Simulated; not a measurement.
We consider cubic perovskite TlCdF3, described by PBEsol (PAW).

Numerical settings: plane-wave cutoff 520 eV, 8×8×8 k mesh, Fermi–Dirac smearing 0.01 eV, scalar-relativistic PAW data made under PBE.

Cell (relaxed at this level):

CdTlF₃ has the cubic space group Pm-3m (No. 221), the cubic perovskite structure, Pearson symbol cP5. Cell: a = b = c = 4.3987 Å, α = β = γ = 90.00°. Tl on 1a is surrounded by no neighbour by this rule. Cd on 1b sees 6 F at 2.199 Å (octahedral). F on 3c has 2 Cd at 2.199 Å (linear). (Neighbours: up to the widest gap in distance over summed covalent radii, below 1.35, at either atom; cation-cation and far metal-metal contacts left out.)

### Question
Estimate the pressure derivative B′ of the bulk modulus, bulk modulus B0, smallest direct gap on the k points sampled, band gap and Γ–Γ gap that the calculation returns.

### Answer

- pressure derivative B′ of the bulk modulus: 5.0
- bulk modulus B0: 67.0 GPa
- smallest direct gap on the k points sampled: 4.13 eV
- band gap: 3.65 eV
- Γ–Γ gap: 6.41 eV

Spin–orbit coupling is not included; with these elements it can move the gap by several tenths of an eV or more.

The computed numbers hold no vibrational or temperature effects.

The program is a code for electronic structure.
